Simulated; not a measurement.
System: SiF4 (I-43m, No. 217, 5 atoms in the cell). Method: PBE-D3(BJ) (plane waves, PAW).

Run with plane-wave cutoff 520 eV, 10×10×10 k mesh, Fermi–Dirac smearing 0.01 eV, scalar-relativistic PAW data made under PBE.

Response to compression and expansion:

| V (Å³/atom) | P (GPa) | direct gap at Γ (eV) | smallest gap on the k mesh (eV) |
|---|---|---|---|
| 16.198 | 0.27 | 8.372 | 7.796 |
| 16.535 | 0.14 | 8.338 | 7.798 |
| 16.873 | -0.02 | 8.304 | 7.797 |
| 17.210 | -0.09 | 8.277 | 7.800 |
| 17.548 | -0.22 | 8.248 | 7.800 |

The fundamental gap (7.80 eV at the equilibrium volume, with added k points) lies elsewhere than Γ–Γ.

Note: the relaxation could not lower the start's symmetry, so the cell can be a saddle point above a distorted one.
